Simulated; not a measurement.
A structure of bcc Ta (0 0 1) on rock-salt PbTe (0 0 1) (film strained to the substrate, started from cuts of the bulks and a machine-learned relaxation; slabs Pb4Te4 and Ta12, which can lie off the formulas) off equilibrium:

```yaml
crystal:
  lattice:
    - [4.64655, 0.00000, 0.06089]
    - [0.00000, 4.64655, -0.01356]
    - [-0.46521, 0.31829, 23.51381]
  atoms:
    - { symbol: Pb, position: [0.03591, 0.98170, 0.20521] }
    - { symbol: Pb, position: [0.59304, 0.41527, 0.04706] }
    - { symbol: Pb, position: [0.02358, 0.90210, 0.48276] }
    - { symbol: Pb, position: [0.55328, 0.47171, 0.32815] }
    - { symbol: Te, position: [0.53637, 0.47793, 0.19289] }
    - { symbol: Te, position: [0.07029, 0.89968, 0.04761] }
    - { symbol: Te, position: [0.53028, 0.40084, 0.48416] }
    - { symbol: Te, position: [0.05154, 0.96817, 0.34128] }
    - { symbol: Ta, position: [0.79373, 0.12754, 0.65957] }
    - { symbol: Ta, position: [0.28558, 0.63550, 0.65965] }
    - { symbol: Ta, position: [0.78104, 0.62708, 0.58983] }
    - { symbol: Ta, position: [0.29525, 0.14092, 0.58979] }
    - { symbol: Ta, position: [0.79412, 0.12669, 0.80237] }
    - { symbol: Ta, position: [0.28921, 0.63219, 0.80230] }
    - { symbol: Ta, position: [0.78859, 0.62831, 0.72994] }
    - { symbol: Ta, position: [0.29353, 0.13332, 0.72986] }
    - { symbol: Ta, position: [0.80150, 0.11119, 0.94245] }
    - { symbol: Ta, position: [0.28520, 0.62773, 0.94233] }
    - { symbol: Ta, position: [0.78822, 0.61980, 0.87272] }
    - { symbol: Ta, position: [0.29681, 0.12877, 0.87250] }
```

Computed with PBE (plane waves to 420 eV, PAW). No spin–orbit coupling; the runs are not spin-polarised. Its k-point mesh 7×7×1, Fermi–Dirac width 0.05 eV.

What forces act on the atoms (eV/Å, in the order given), and what is the pressure?


| atom | Fx | Fy | Fz |
|---|---|---|---|
| Pb1 | 0.036 | -0.020 | 0.007 |
| Pb2 | 0.141 | 0.221 | 0.392 |
| Pb3 | -0.012 | 0.078 | -0.218 |
| Pb4 | -0.040 | -0.013 | -0.020 |
| Te5 | 0.010 | -0.028 | 0.205 |
| Te6 | 0.026 | -0.107 | -0.053 |
| Te7 | -0.019 | -0.057 | 0.064 |
| Te8 | -0.013 | -0.013 | -0.282 |
| Ta9 | -0.094 | 0.159 | -0.358 |
| Ta10 | 0.142 | -0.064 | -0.323 |
| Ta11 | -0.314 | -0.291 | 0.555 |
| Ta12 | 0.289 | 0.311 | 0.534 |
| Ta13 | -0.054 | 0.007 | 0.363 |
| Ta14 | 0.065 | -0.133 | 0.373 |
| Ta15 | 0.066 | 0.058 | -0.400 |
| Ta16 | -0.063 | -0.070 | -0.345 |
| Ta17 | 0.299 | -0.313 | -0.598 |
| Ta18 | -0.331 | 0.334 | -0.551 |
| Ta19 | 0.049 | 0.088 | 0.391 |
| Ta20 | -0.183 | -0.148 | 0.265 |

Pressure: -0.40 GPa.
